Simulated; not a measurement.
**A computed series for BP: response to strain**

Consider BP in the zinc blende structure (space group F-43m, No. 216; a = 4.5484 Å). Axes: x, y, z lie along the cube axes.

Strains are applied to the cell and any free atomic positions relax; under biaxial strain the out-of-plane vector relaxes too.

The values are results of plane-wave PAW DFT at the PBE level (unnamed code 420 eV), scalar-relativistic without spin-orbit coupling, not measurements.

| biaxial strain, plane normal [001], relaxed out of plane (%) | out-of-plane strain (%) |
|---|---|
| 0 | 0.00 |
| 0.5 | -0.21 |
| 1 | -0.43 |
| 1.5 | -0.65 |
| 2 | ? |
| 2.5 | -1.08 |
| 3 | -1.29 |

Task: Fit ε⊥ = −νε + γε² (strains in %) to the rows shown and predict the withheld row.

Result: Least squares on the printed values gives ν = 0.43 (the biaxial Poisson response) and γ = 0.000 (largest residual 0.01 %); this predicts -0.86 %, and the run gives -0.86 %, in agreement.

No phonon test of stability was made.
